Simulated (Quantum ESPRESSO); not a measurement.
## Quantum ESPRESSO run on LiNiPO4 (Fdd2, 14 atoms in the cell): self-consistent single point

Method of the run: PBEsol+U, GBRV 1.5 ultrasoft (PBESOL) pseudopotentials (plane waves; Quantum ESPRESSO).

The input file:

```fortran
&control
   calculation = 'scf'
   prefix = 'linipo4'
   outdir = './tmp'
   pseudo_dir = './'
   tprnfor = .true.
   tstress = .true.
/
&system
   ibrav = 0
   nat = 14
   ntyp = 4
   ecutwfc = 50
   ecutrho = 400
   occupations = 'smearing'
   smearing = 'fd'
   degauss = 0.000734986
   nspin = 2
   starting_magnetization(2) = 0.111
/
&electrons
   conv_thr = 1.0d-10
   mixing_beta = 0.5
/
ATOMIC_SPECIES
Li     6.9400  li_pbesol_v1.4.uspp.F.UPF
Ni    58.6934  ni_pbesol_v1.4.uspp.F.UPF
P     30.9738  p_pbesol_v1.5.uspp.F.UPF
O     15.9990  o_pbesol_v1.2.uspp.F.UPF
ATOMIC_POSITIONS crystal
Li    0.8122800000    0.1877200000    0.5000000000
Li    0.5622900000    0.4377100000    0.0000000000
Ni    0.1869800000    0.8130200000    0.0000000000
Ni    0.4369800000    0.5630200000    0.5000000000
P     0.1212000000    0.8788000000    0.5000000000
P     0.8712000000    0.1288000000    0.0000000000
O     0.2691300000    0.2208100000    0.6421000000
O     0.7791900000    0.7308700000    0.3579000000
O     0.6713300000    0.1230300000    0.1421200000
O     0.8769700000    0.3286700000    0.8578800000
O     0.1672400000    0.7109400000    0.6625800000
O     0.2890600000    0.8327600000    0.3374200000
O     0.2016500000    0.2453700000    0.1625700000
O     0.7546300000    0.7983500000    0.8374300000
K_POINTS automatic
4 4 4  0 0 0
CELL_PARAMETERS angstrom
   2.8029350000    -4.6594350000     0.0000000000
   2.8029350000     4.6594350000     0.0000000000
  -2.8027520000     0.0000000000     5.5590850000
HUBBARD {ortho-atomic}
U Ni-3d 6.2
```

The program printed (abridged):

```
     Message from routine setup:
     using ibrav=0 with symmetry is DISCOURAGED, use correct ibrav instead
     G-vector sticks info
     --------------------
     sticks:   dense  smooth     PW     G-vecs:    dense   smooth      PW
     Sum        2957    1477    455               132479    46739    8169

     bravais-lattice index     =            0
     lattice parameter (alat)  =      10.2755  a.u.
     unit-cell volume          =     979.8875 (a.u.)^3
     number of atoms/cell      =           14
     number of atomic types    =            4
     number of electrons       =       100.00
     number of Kohn-Sham states=           60
     kinetic-energy cutoff     =      50.0000  Ry
     charge density cutoff     =     400.0000  Ry
     scf convergence threshold =      1.0E-10
     mixing beta               =       0.5000
     number of iterations used =            8  plain     mixing
     Exchange-correlation= SLA  PW   PSX  PSC
                           (   1   4  10   8   0   0   0)
     Hubbard projectors: ortho-atomic
     Hubbard parameters of DFT+U (Dudarev formulation) in eV:
     U(Ni-3d) =  6.2000

     crystal axes: (cart. coord. in units of alat)
               a(1) = (   0.515479  -0.856902   0.000000 )
               a(2) = (   0.515479   0.856902   0.000000 )
               a(3) = (  -0.515445   0.000000   1.022354 )

     reciprocal axes: (cart. coord. in units 2 pi/alat)
               b(1) = (  0.969972 -0.583497  0.489035 )
               b(2) = (  0.969972  0.583497  0.489035 )
               b(3) = ( -0.000000  0.000000  0.978135 )

     ./li_pbesol_v1.4.uspp.F.UPF
     Pseudo is Ultrasoft, Zval =  3.0
     Using radial grid of  751 points,  5 beta functions with:
     Q(r) pseudized with 10 coefficients,  rinner =    1.150   1.150   1.150

     ./ni_pbesol_v1.4.uspp.F.UPF
     Pseudo is Ultrasoft + core correction, Zval = 18.0
   [... lines left out ...]
        k(    3) = (   0.0000000   0.0000000  -0.4890674), wk =   0.0156250
   [... 21 lines left out ...]

     Dense  grid:   132479 G-vectors     FFT dimensions: (  72,  72,  75)

     Smooth grid:    46739 G-vectors     FFT dimensions: (  48,  48,  54)

     Initial potential from superposition of free atoms

     starting charge      95.0981, renormalised to     100.0000

     STARTING HUBBARD OCCUPATIONS:

     =================== HUBBARD OCCUPATIONS ===================
     ------------------------ ATOM    3 ------------------------
     Tr[ns(  3)] (up, down, total) =   5.00000  3.00000  8.00000
     Atomic magnetic moment for atom   3 =   2.00000
     SPIN  1
     eigenvalues:
       1.000  1.000  1.000  1.000  1.000
     SPIN  2
     eigenvalues:
       0.600  0.600  0.600  0.600  0.600
     ------------------------ ATOM    4 ------------------------
     Tr[ns(  4)] (up, down, total) =   5.00000  3.00000  8.00000
     Atomic magnetic moment for atom   4 =   2.00000
     SPIN  1
     eigenvalues:
       1.000  1.000  1.000  1.000  1.000
     SPIN  2
     eigenvalues:
       0.600  0.600  0.600  0.600  0.600

     Number of occupied Hubbard levels =   16.0000

     Atomic wfc used for Hubbard projectors are orthogonalized
     Self-consistent Calculation

     iteration #  1     ecut=    50.00 Ry     beta= 0.50
     Davidson diagonalization with overlap
     ethr =  1.00E-02,  avg # of iterations =  3.2

     =================== HUBBARD OCCUPATIONS ===================
     ------------------------ ATOM    3 ------------------------
     Tr[ns(  3)] (up, down, total) =   4.48727  0.81311  5.30038
     Atomic magnetic moment for atom   3 =   3.67416
     SPIN  1
     eigenvalues:
       0.840  0.889  0.901  0.923  0.934
     SPIN  2
     eigenvalues:
       0.040  0.075  0.164  0.260  0.275
     ------------------------ ATOM    4 ------------------------
     Tr[ns(  4)] (up, down, total) =   4.48783  0.81291  5.30074
     Atomic magnetic moment for atom   4 =   3.67492
     SPIN  1
     eigenvalues:
       0.840  0.890  0.901  0.923  0.934
     SPIN  2
     eigenvalues:
       0.040  0.075  0.164  0.261  0.274

     Number of occupied Hubbard levels =   10.6011

     total energy              =    -989.60769638 Ry
     estimated scf accuracy    <      26.11754942 Ry

   [... lines left out ...]
     absolute magnetization    =     4.06 Bohr mag/cell

     iteration # 28     ecut=    50.00 Ry     beta= 0.50
     Davidson diagonalization with overlap
     ethr =  2.51E-13,  avg # of iterations =  4.1

     Magnetic moment per site  (integrated on atomic sphere of radius R)
     atom   1 (R=0.157)  charge=  2.1101  magn= -0.0002
     atom   2 (R=0.157)  charge=  2.1102  magn= -0.0002
     atom   3 (R=0.152)  charge= 15.3686  magn=  1.7296
     atom   4 (R=0.152)  charge= 15.3680  magn=  1.7295
     atom   5 (R=0.117)  charge=  0.8855  magn=  0.0019
     atom   6 (R=0.117)  charge=  0.8848  magn=  0.0019
     atom   7 (R=0.117)  charge=  4.2751  magn=  0.0275
     atom   8 (R=0.117)  charge=  4.2751  magn=  0.0275
     atom   9 (R=0.117)  charge=  4.2757  magn=  0.0275
     atom  10 (R=0.117)  charge=  4.2757  magn=  0.0275
     atom  11 (R=0.117)  charge=  4.2750  magn=  0.0442
     atom  12 (R=0.117)  charge=  4.2750  magn=  0.0442
     atom  13 (R=0.117)  charge=  4.2749  magn=  0.0442
     atom  14 (R=0.117)  charge=  4.2749  magn=  0.0442
     End of self-consistent calculation

     =================== HUBBARD OCCUPATIONS ===================
     ------------------------ ATOM    3 ------------------------
     Tr[ns(  3)] (up, down, total) =   4.97768  3.17947  8.15715
     Atomic magnetic moment for atom   3 =   1.79822
     SPIN  1
     eigenvalues:
       0.993  0.995  0.996  0.997  0.997
     SPIN  2
     eigenvalues:
       0.072  0.133  0.990  0.991  0.992
     ------------------------ ATOM    4 ------------------------
     Tr[ns(  4)] (up, down, total) =   4.97768  3.17947  8.15715
     Atomic magnetic moment for atom   4 =   1.79821
     SPIN  1
     eigenvalues:
       0.993  0.995  0.996  0.997  0.997
     SPIN  2
     eigenvalues:
       0.072  0.133  0.990  0.991  0.992

     Number of occupied Hubbard levels =   16.3143

 ------ SPIN UP ------------

          k = 0.0000 0.0000 0.0000 (  5875 PWs)   bands (ev):

   -98.0676 -98.0671 -58.9564 -58.9559 -58.4267 -58.4261 -58.3245 -58.3240
   -36.7462 -36.7450 -14.7061 -14.1922 -12.0543 -11.9900 -11.9363 -11.7495
   -11.6987 -11.5550  -2.7703  -2.1381  -1.1263  -0.7872  -0.6619  -0.4400
    -0.0114  -0.0101   0.5199   0.7867   0.8479   0.8841   0.9516   0.9868
     1.0101   1.8427   1.9643   2.0461   2.0555   2.4319   2.7548   3.1376
     3.5046   3.5132   4.0383   4.3618   4.4391   4.5423   4.7870   4.8861
     5.0518   5.2734   5.5934   5.7458  10.0872  13.1401  13.7231  14.0640
    14.2932  14.5169  15.0938  15.2924

          k = 0.0000 0.0000 0.2445 (  5856 PWs)   bands (ev):

   -98.0676 -98.0671 -58.9563 -58.9559 -58.4267 -58.4261 -58.3245 -58.3240
   -36.7461 -36.7452 -14.6307 -14.2646 -12.0489 -11.9620 -11.9444 -11.7715
   -11.7140 -11.5797  -2.5893  -2.1184  -1.0154  -0.6190  -0.5156  -0.3099
    -0.0313   0.0698   0.3576   0.6012   0.6387   0.8147   0.8169   0.9964
     1.3134   1.6286   1.6363   1.9115   1.9229   2.6225   2.8706   3.2994
     3.3497   3.5096   3.7475   4.1971   4.3886   4.4665   4.7117   5.0019
     5.2383   5.3479   5.6997   5.7607  10.7253  13.1897  14.0100  14.0132
    14.5637  14.7872  15.0515  15.1501

   [... 22 blocks of this kind left out ...]

   [... lines left out ...]
     the Fermi energy is     8.5910 ev
!    total energy              =   -1004.23277342 Ry
     total magnetization       =     4.00 Bohr mag/cell
     absolute magnetization    =     4.06 Bohr mag/cell
   [... lines left out ...]
     atom    2 type  1   force =     0.00000000   -0.00060192    0.00000000
     atom    3 type  2   force =     0.00000000   -0.00157003    0.00000000
     atom    4 type  2   force =     0.00000000   -0.00157136    0.00000000
     atom    5 type  3   force =     0.00000000    0.00061201    0.00000000
     atom    6 type  3   force =     0.00000000    0.00057794    0.00000000
     atom    7 type  4   force =     0.00199585   -0.00009465    0.00021642
     atom    8 type  4   force =    -0.00199585   -0.00009465   -0.00021642
     atom    9 type  4   force =    -0.00213555   -0.00006759    0.00028374
     atom   10 type  4   force =     0.00213555   -0.00006759   -0.00028374
     atom   11 type  4   force =     0.00089924    0.00088799    0.00152171
     atom   12 type  4   force =    -0.00089924    0.00088799   -0.00152171
     atom   13 type  4   force =    -0.00094280    0.00084913    0.00145849
     atom   14 type  4   force =     0.00094280    0.00084913   -0.00145849

     Total force =     0.006247     Total SCF correction =     0.000007

          total   stress  (Ry/bohr**3)                   (kbar)     P=      -31.39
  -0.00021645  -0.00000000  -0.00000046          -31.84       -0.00       -0.07
   0.00000000  -0.00019123   0.00000000            0.00      -28.13        0.00
  -0.00000046   0.00000000  -0.00023249           -0.07        0.00      -34.20

   JOB DONE.
```

The run converged in 28 iterations.

The starting cell comes from a database of computed structures (which also holds hypothetical and non-ambient phases and stackings), without a prior relaxation at this level. The magnetic order is the one reached from the typed start; others were not searched systematically. With U or open f shells several self-consistent states can exist. With a pressure of about -3 GPa the cell is away from its equilibrium volume at this level.

Cost on one core of a shared machine: roughly 20 min.
